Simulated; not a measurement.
For CsCl-type PdIn, PBEsol-D3(BJ) (plane waves, PAW) gives:

| Item | Value |
|---|---|
| equilibrium lattice constant a | 3.208 Å |
| bulk modulus | 156 GPa |

**Question.** What does LC-ωPBE (plane waves, PAW) give for the same quantities?

**Answer.** 
- lattice constant a: 3.225 Å (rises by 0.5 %)
- bulk modulus: 161 GPa (rises by 3.2 %)

Changes are worked out from the printed values. The k-meshes differ: 18×18×18 for PBEsol-D3(BJ), 8×8×8 for LC-ωPBE, so part of the small change in bulk modulus may come from the mesh. PdIn is a metal, and LC-ωPBE's full exact exchange at long range, unscreened, is ill-suited to metals.

Unless a cell is named, each level is at its own relaxed cell (PBEsol-D3(BJ) 16.50, LC-ωPBE 16.77 Å³/atom).

The crystal itself was run without spin with PBEsol-D3(BJ), LC-ωPBE; a magnetic state was not tried in these runs.

The program's density-functional and Hartree–Fock values are scalar-relativistic unless marked +SOC, with PAW data made under PBE.

The program is a quantum-chemistry and plane-wave code.
